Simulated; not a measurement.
# Effect of biaxial strain +2.50 %, plane normal [111], relaxed out of plane on GaN

The reference is GaN in the zinc blende structure (space group F-43m, No. 216; a = 4.498 Å). Axes: x, y, z lie along the cube axes.

One thing is altered: biaxial strain +2.50 %, plane normal [111], relaxed out of plane (Cartesian); in-plane vectors clamped, the third vector and the atoms free.

Method: Kohn–Sham DFT with the PBEsol functional, run with PAW and 420 eV plane waves, no SOC. Settings: 13×13×13 k-points, 0.05 eV Fermi–Dirac smearing.

The volume per atom rises by 0.448 Å³ (11.38 Å³ → 11.82 Å³) and the space group changes from F-43m (No. 216) to R3m (No. 160). The shortest interatomic distance grows by 0.004 Å to 1.952 Å and the energy increases by 18 meV/atom. The pressure (mean of the normal stresses, compression positive) goes from zero to -6.64 GPa and the band gap falls by 0.41 eV (1.70 eV → 1.29 eV). The gap character remains direct at Γ and the electron mass becomes 0.14 mₑ out of plane, 0.13 mₑ in plane (at Γ) (base: 0.15 mₑ (at Γ)). The valence-band top at Γ (three highest levels, from the VBM) goes from 0.00, 0.00, 0.00 eV to 0.00, -0.20, -0.20 eV and the out-of-plane strain amounts to -1.07 %. The ratio −ε⊥/ε∥ is 0.43 and the mean in-plane stress (compression positive) comes out as -10.0 GPa.

Final structure (turned so that z lies along the plane normal):

```xyz
2
Lattice="3.2601 0.0000 0.0000 1.6301 2.8234 0.0000 1.6301 -0.9411 2.5693" Properties=species:S:1:pos:R:3 pbc="T T T"
Ga     0.0000     0.0000    -0.0126
N      3.2601     0.0000     1.9395
```

Masses are band curvatures over ±0.01 Å⁻¹ around the edge. No phonon test of stability was made. This is not the structure that GaN has at room temperature and ambient pressure. k-point labels follow each cell's own Brillouin zone.
